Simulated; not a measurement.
# Pressure series in KF

Take KF in the rock salt structure (space group Fm-3m, No. 225; a = 5.421 Å) as the base.

Cell and atoms are relaxed at each pressure.

Levels (PAW): PBE (420 eV, spin-orbit coupling left out); r2SCAN (500 eV, scalar-relativistic without spin-orbit coupling).

The base cell above is that of PBE; each level relaxes its own structures.

```json
[
 {"case": "pressure −2 GPa", "shift of the gap caused by the change, PBE": "-0.40 eV", "shift of the gap caused by the change, r2SCAN": "-0.35 eV"},
 {"case": "pressure −1 GPa", "shift of the gap caused by the change, PBE": "-0.18 eV", "shift of the gap caused by the change, r2SCAN": "-0.16 eV"},
 {"case": "pressure 0.9 GPa", "shift of the gap caused by the change, PBE": "+0.15 eV", "shift of the gap caused by the change, r2SCAN": "+0.13 eV"},
 {"case": "pressure 2.1 GPa", "shift of the gap caused by the change, PBE": "+0.32 eV", "shift of the gap caused by the change, r2SCAN": "+0.29 eV"},
 {"case": "pressure 4.5 GPa", "shift of the gap caused by the change, PBE": "+0.63 eV", "shift of the gap caused by the change, r2SCAN": "+0.58 eV"},
 {"case": "pressure 9 GPa", "shift of the gap caused by the change, PBE": "+1.09 eV", "shift of the gap caused by the change, r2SCAN": "+1.00 eV"},
 {"case": "pressure 15 GPa", "shift of the gap caused by the change, PBE": "+1.55 eV", "shift of the gap caused by the change, r2SCAN": "+1.43 eV"},
 {"case": "pressure 22.5 GPa", "shift of the gap caused by the change, PBE": "+1.97 eV", "shift of the gap caused by the change, r2SCAN": "+1.75 eV"},
 {"case": "pressure 30 GPa", "shift of the gap caused by the change, PBE": "+2.04 eV", "shift of the gap caused by the change, r2SCAN": "+1.59 eV"}
]
```

The two levels differ by at most about 0.45 eV. They disagree on the order of pressure 30 GPa and pressure 22.5 GPa.

Load acts through the strain it causes; cell and atoms are relaxed under it. Stability against distortions was not tested. All rows keep the rock salt structure, and no other phases were tried. Real KF goes over to the CsCl structure under pressure, so the rows at high pressure describe a rock salt phase that is no longer the stable one.
